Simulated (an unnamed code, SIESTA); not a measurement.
MnPd (P4/mmm, 2 atoms in the cell) computed with different codes at matched settings

Relaxation of cell and atoms.

```
MnPd
1.0
    3.00107     0.00000     0.00000
    0.00000     3.00107     0.00000
    0.00000     0.00000     3.34348
Mn Pd
1 1
Direct
  0.00000   0.00000   0.00000
  0.50000   0.50000   0.50000
```
Moments meant for the start (each program seeds them in its own way; μB, in the order of the atoms Mn Pd): 4.0 0.0.

Shared settings, as the unnamed code writes them: kpoints.mp_grid.grid = 9 9 8; scf.occupations.method = fermi_dirac; scf.occupations.width = 0.0073 Ry. Potentials and cutoffs stand in the table.

```
code                                                                                                                       model  final volume (Å³/atom)  size of the net moment (μB/atom)       cutoff
------  ------------------------------------------------------------------------------------------------------------------------  ----------------------  --------------------------------  -----------
unnamed                                                                                      LDA (PW92), PAW files made with PBE                   13.84                              2.13      default
SIESTA  LDA PW92, numerical atomic orbitals TZP, PseudoDojo LDA standard norm-conserving potentials (rewritten from UPF to PSML)                   13.69                              2.18  grid 300 Ry
```

Both runs are ferromagnetic: with one Mn atom in the cell, antiferromagnetic order among the Mn atoms can't form. Real MnPd is an antiferromagnet, so the net moment and volume are those of the ferromagnetic state, not of the ground state.

The spread over the programs that give each value: final volume within 0.15 Å³/atom; size of the net moment within 0.05 μB/atom. The cell shapes differ more than the volumes suggest: a = 2.87 Å and c = 3.36 Å with the unnamed code, 2.91 Å and 3.24 Å with SIESTA.

SIESTA uses small atom-centred bases, whose incompleteness enters pressures, forces and empty levels differently from a plane-wave cutoff. The programs treat the finite-basis stress differently while the cell relaxes: the unnamed code adds an estimate of it.

The starting cell comes from a database of computed structures (which also holds hypothetical and non-ambient phases and stackings), without a prior relaxation at this level.

Keys are those of the unnamed code.
